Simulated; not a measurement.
## PBE against PBEsol: WSi2, W interstitial (started 1.73 Å from the nearest host atom)

The reference is a 15-atom supercell of WSi2 (space group I4/mmm, No. 139; a = 3.229 Å, c = 7.867 Å) at its relaxed geometry.

(Cell as relaxed with PBE.)

Levels (PAW): PBE (420 eV, no spin-orbit coupling); PBEsol (420 eV, no SOC).

Each level relaxes its own structure.

Now apply this change: one W atom is added in an open site, starting 1.75 Å (PBE) or 1.73 Å (PBEsol) from the nearest host atom, atoms relaxed at fixed cell, starting from a slightly rattled geometry.

| quantity | PBE | PBEsol |
|---|---|---|
| final site of the added atom | 6 Si at 2.30–3.11 Å and 4 W at 2.46–3.01 Å | 6 Si at 2.27–3.08 Å and 4 W at 2.43–2.99 Å |
| pressure | 32.6 GPa | 34.0 GPa |
| largest displacement of a host atom from its site in the perfect cell | 1.55 Å | 1.53 Å |

They agree on the final site of the added atom (6 Si and 4 W neighbours), with slightly shorter distances in PBEsol's smaller cell; PBE's pressure lies 1.47 GPa below PBEsol's. Neither level is exact; PBEsol is the comparison here, not a measurement.

The cell is small, so the values are those of an ordered compound at a high defect concentration; dilute-limit values will differ. All final runs are without spin polarisation.
